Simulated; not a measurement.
# A computed series for W: response to strain

Take W in the bcc (W type) structure (space group Im-3m, No. 229; relaxed with 0.1 eV smearing) as the base.

```
W
1.0
   -1.59197     1.59197     1.59197
    1.59197    -1.59197     1.59197
    1.59197     1.59197    -1.59197
W
1
Cartesian
  0.00000   0.00000   0.00000
```

Cartesian axes are those of the cell as printed.

Strains are applied to the cell and any free atomic positions relax; under biaxial strain the out-of-plane vector relaxes too; under stress the whole cell relaxes.

Levels (PAW, earlier PAW set): PBE (420 eV, no spin-orbit coupling); r2SCAN (500 eV, without spin-orbit coupling); PBE+SOC (420 eV, with spin-orbit coupling).

Pressures by level, all at the geometries relaxed with PBE:

| case | PBE | r2SCAN | PBE+SOC |
|---|---|---|---|
| base | 0.0 GPa | -4.3 GPa | 0.5 GPa |
| biaxial strain −2.27 %, plane normal [001], relaxed out of plane | 8.8 GPa | 4.5 GPa | 9.3 GPa |
| biaxial strain +1.11 %, plane normal [110], relaxed out of plane | -3.7 GPa | -8.0 GPa | -3.2 GPa |
| isotropic strain −1.28 % | 12.7 GPa | 8.4 GPa | 13.1 GPa |
| uniaxial stress, 5 GPa compression along z | 1.7 GPa | -2.6 GPa | 2.1 GPa |
| tensor shear ε_xz = +0.86 % | 0.1 GPa | -4.2 GPa | 0.5 GPa |

Single points use the geometry relaxed with PBE. Their cutoffs differ, which shifts pressures a little. Differences between runs with and without spin-orbit coupling are approximate. Beyond what the load breaks, stability against distortions was not tested. The runs without spin-orbit coupling are not spin-polarised.
